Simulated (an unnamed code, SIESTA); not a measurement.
ZrGe (Pnma, 8 atoms in the cell) computed with different codes at matched settings

Self-consistent single point.

```yaml
crystal:
  lattice:
    - [7.09613, 0.00000, 0.00000]
    - [0.00000, 3.91511, 0.00000]
    - [0.00000, 0.00000, 5.41275]
  atoms:
    - { symbol: Zr, position: [0.17608, 0.25000, 0.63089] }
    - { symbol: Zr, position: [0.82392, 0.75000, 0.36911] }
    - { symbol: Zr, position: [0.32392, 0.75000, 0.13089] }
    - { symbol: Zr, position: [0.67608, 0.25000, 0.86911] }
    - { symbol: Ge, position: [0.04832, 0.25000, 0.15219] }
    - { symbol: Ge, position: [0.95168, 0.75000, 0.84781] }
    - { symbol: Ge, position: [0.45168, 0.75000, 0.65219] }
    - { symbol: Ge, position: [0.54832, 0.25000, 0.34781] }
```

Shared settings, as the unnamed code writes them: kpoints.mp_grid.grid = 3 4 3; magnetization.spin_orbit = true; scf.occupations.method = gaussian; scf.occupations.width = 0.272 eV. Potentials and cutoffs stand in the table.

```csv
code,model,pressure (GPa),largest force (eV/Å),cutoff
SIESTA,"GGA PBEsol with spin-orbit coupling, numerical atomic orbitals DZP, PseudoDojo PBEsol fully relativistic norm-conserving potentials (rewritten from UPF to PSML)",–,0.229,grid 300 Ry
unnamed code,"PBEsol with spin-orbit coupling, PAW files made with PBE",-3.10,0.157,default
```

Size of the force on each atom (eV/Å): Sizes of forces hide their directions.

```csv
code,Zr1,Zr2,Zr3,Zr4,Ge5,Ge6,Ge7,Ge8
SIESTA,0.142,0.142,0.142,0.142,0.229,0.229,0.229,0.229
unnamed code,0.157,0.157,0.157,0.157,0.064,0.064,0.064,0.064
```

A dash marks a value that a program does not give, or that is left out as unsure.

The spread over the programs that give each value: largest force within 0.072 eV/Å. This understates the disagreement, since the largest force is on Ge in SIESTA and on Zr in the unnamed code. On Ge the two codes' forces differ much more in size (0.229 and 0.064 eV/Å) and point in nearly opposite directions.

SIESTA uses small atom-centred bases, whose incompleteness enters pressures, forces and empty levels differently from a plane-wave cutoff.

The shared mesh is coarse (it stands for a supercell whose shortest vector is 16 Å), so the values are not converged in it.

The starting cell comes from a database of computed structures (which also holds hypothetical and non-ambient phases and stackings), without a prior relaxation at this level.

Left out of this page: Elk (not drawn, or without a comparable value).

Keys are those of the unnamed code.
